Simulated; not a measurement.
# Input and output of a self-consistent single point for FeS2 (Pnnm, 6 atoms in the cell) (unnamed code)

Computed with PBE (plane waves, PAW; the unnamed code).

Input:

Unnamed-code input:
```yaml
# FeS2
crystal:
  lattice:
    - [4.50572400, 0.00000000, 0.00000000]
    - [0.00000000, 5.49420700, 0.00000000]
    - [0.00000000, 0.00000000, 3.43883600]
  atoms:
    - { symbol: Fe, position_ang: [2.25286200, 2.74710350, 1.71941800] }
    - { symbol: Fe, position_ang: [0.00000000, 0.00000000, 0.00000000] }
    - { symbol: S, position_ang: [1.34986985, 4.82490270, 1.71941800] }
    - { symbol: S, position_ang: [3.15585415, 0.66930430, 1.71941800] }
    - { symbol: S, position_ang: [3.60273185, 3.41640780, 0.00000000] }
    - { symbol: S, position_ang: [0.90299215, 2.07779920, 0.00000000] }
kpoints:
  mp_grid: { grid: [4, 3, 5] }
hamiltonian:
  xc: pbe
  pseudopotentials: { kind: paw }
scf:
  occupations: { method: fixed }
output:
  forces: true
  eigenvalues: true
  stress: true
```

Output (repeated stretches shortened):

```
WARN basis.ecutwfc = 420 eV, the default
WARN dft: RAYON_NUM_THREADS=1 ignored (pool sized by the plan → 1); use --threads N
Pseudopotentials: kind: paw
Pseudopotential: Fe, paw, valence charge 16
Pseudopotential: S, paw, valence charge 6
Crystal: 6 atoms, lattice volume = 85.130 Å³
Basis set: ecut = 420 eV, 1667 PW (Γ), exchange–correlation on 64×80×48 points (8 copies of the dense FFT grid, shifted against one another)
Bands: 34, of which v1, the nominal top of the filled ones, is band 28 counted from 1 (27 counted from 0)
Symmetry: 8 space group operations
Space group: Pnnm (ITA 58), of the structure as read, at distance tolerance 4.4e-5 Å
k-points: 18 of 60
Initial density: superposition of atomic densities (neutral atoms: chi_scale 0, normalization atom), corrected by the library's trained network
Initial wavefunctions: pseudopotential atomic-orbital guess
Eigensolver: davidson
Functional: x = pbe(κ = 0.804, μ = 0.2195149727645171), c = pbe(β = 0.06672455060314922)
SCF iter   1: F=—  HF=-12572.314170 eV  |F-HF|=—  |Δ(HF+E_count)|=         —  Δρ=5.69e-3  dr2=7.34e-3  ethr=1.77e-3  ⟨swp⟩=4.9  Hψ=2156  notcnv=0  defer=63
all-band conjugate gradients solve this SCF's bands
preconditioner: auto → Resta (q_TF=auto, 2.544 Å⁻¹)
SCF iter   2: F=—  HF=-12572.312401 eV  |F-HF|=—  |Δ(HF+E_count)|=   1.77e-3  Δρ=3.24e-3  dr2=3.30e-3  ethr=1.31e-5  ⟨swp⟩=2.0  Hψ=1150  notcnv=0  defer=72
SCF iter   3: F=—  HF=-12572.313629 eV  |F-HF|=—  |Δ(HF+E_count)|=   1.23e-3  Δρ=4.07e-3  dr2=1.29e-2  ethr=5.90e-6  ⟨swp⟩=2.3  Hψ=1092  notcnv=0  defer=71  recentre
SCF iter   4: F=—  HF=-12572.312444 eV  |F-HF|=—  |Δ(HF+E_count)|=   1.18e-3  Δρ=5.12e-4  dr2=8.64e-5  ethr=5.90e-6  ⟨swp⟩=2.1  Hψ=851  notcnv=0  defer=71
SCF iter   5: F=—  HF=-12572.312592 eV  |F-HF|=—  |Δ(HF+E_count)|=   1.47e-4  Δρ=1.12e-4  dr2=7.02e-6  ethr=1.54e-7  ⟨swp⟩=2.4  Hψ=917  notcnv=0  defer=48
SCF iter   6: F=—  HF=-12572.312594 eV  |F-HF|=—  |Δ(HF+E_count)|=   2.80e-6  Δρ=4.14e-5  dr2=1.32e-6  ethr=1.25e-8  ⟨swp⟩=2.2  Hψ=861  notcnv=0  defer=54
SCF iter   7: F=—  HF=-12572.312595 eV  |F-HF|=—  |Δ(HF+E_count)|=   2.04e-7  Δρ=1.28e-5  dr2=1.21e-7  ethr=2.36e-9  ⟨swp⟩=2.1  Hψ=772  notcnv=0  defer=54
SCF iter   8: F=-12572.312595 eV  HF=-12572.312595 eV  |F-HF|=6.66e-9  |Δ(HF+E_count)|=   6.28e-9  Δρ=3.66e-6  dr2=8.86e-9  ethr=1.79e-10  ⟨swp⟩=9.3  Hψ=2750  notcnv=0
SCF 1 converged in 8 iterations: F = -12572.312595 eV  dr2 = 8.86e-9
SCF converged after 8 iterations
Free energy (F): -12572.312595 eV
Harris-Foulkes:  -12572.312595 eV  (|F-HF|=6.66e-9)
Internal energy: -12572.312595 eV  (E = F + TS)
E sigma→0 (E₀):  -12572.312595 eV
Fermi energy:    11.744229 eV
--- Per-component energies (eV) ---
  E_band       = -526.547735
  E_kinetic    = 1138.277431
  E_local      = -6262.938772  (includes V_loc(G=0)·N_el)
  E_nonlocal   = 542.604656
  E_hartree    = 2661.905951
  E_xc         = -627.165478
  E_vxc        = -657.907747  (∫ρ·V_xc dr)
  E_paw        = -5129.287161  (= ΣΔE_a)
  E_vpaw       = -610.405382  (= ΣTr[D̂ρ^β])
  E_aug_tail   = 0.001773  (compensation charges beyond the density's cutoff)
  E_ewald      = -4895.710995
  E_smearing   = -0.000000  (= −TS)
  E_closure    = -0.000000  (closes the sum)
  Σ components = -12572.312595   (vs F -12572.312595, Δ=0.00e0)
--- Forces (eV/Å), atoms counted from 1 ---
  atom   1  Fe     0.00000000    -0.00000000     0.00000000
  atom   2  Fe     0.00000000     0.00000000    -0.00000000
  atom   3  S     -0.34736475    -0.14538556    -0.00000000
  atom   4  S      0.34736475     0.14538556     0.00000000
  atom   5  S     -0.34736475     0.14538556     0.00000000
  atom   6  S      0.34736475    -0.14538556    -0.00000000
  max |Σ_I F_I| component: 5.55e-17 eV/Å
--- Stress (GPa, compression-positive) ---
       -5.826578      -0.000000      -0.000000
       -0.000000      -6.340152      -0.000000
       -0.000000      -0.000000      -6.671347
  P = ⅓ Tr σ = -6.2794 GPa (-62.794 kbar)
  The stress holds the Pulay correction. Without it, at fixed plane waves, as pw.x and ABINIT print it: P = -6.3119 GPa
--- Band table (eV; the first three rows and the last of 18) ---
  k-point 0: bands = ["-74.7594", "-74.7593", "-40.9419", "-40.9413", "-40.8255", "-40.8253", "-40.7824", "-40.7817", "-4.7102", "-2.5812", "-0.5938", "0.0333", "4.4267", "5.9246", "6.2918", "6.8798", "7.7343", "7.7733", "8.2592", "8.3919", [...]
  k-point 1: bands = ["-74.7593", "-74.7592", "-40.9416", "-40.9411", "-40.8252", "-40.8249", "-40.7854", "-40.7848", "-4.3942", "-2.5668", "-0.4475", "0.0659", "4.7855", "5.8323", "6.2890", "6.5189", "6.8941", "7.6642", "8.0193", "8.3283", [...]
  k-point 2: bands = ["-74.7591", "-74.7590", "-40.9412", "-40.9410", "-40.8245", "-40.8244", "-40.7901", "-40.7899", "-3.5966", "-2.8197", "-0.1367", "0.0632", "4.9452", "5.5345", "6.0196", "6.3685", "6.9951", "7.0807", "7.2152", "7.7692", [...]
  k-point 17: bands = ["-74.7590", "-74.7590", "-40.9411", "-40.9411", "-40.8245", "-40.8245", "-40.7900", "-40.7900", "-2.7846", "-2.7846", "-0.7649", "-0.7649", "4.9405", "4.9405", "5.4377", "5.4377", "7.7705", "7.7705", "8.3344", "8.3344", [...]
```

The run converged in 8 iterations.

The starting cell comes from a database of computed structures (which also holds hypothetical and non-ambient phases and stackings), without a prior relaxation at this level. Its lattice was rescaled by a random factor within 2.5 % of one. With a pressure of about -6 GPa the cell is away from its equilibrium volume at this level. The unnamed code's pressure includes its estimate of the finite-basis (Pulay) stress. Another mesh or the band path of this cell gives a smaller gap, so the gap between the band edges on this 4×3×5 mesh is not converged.
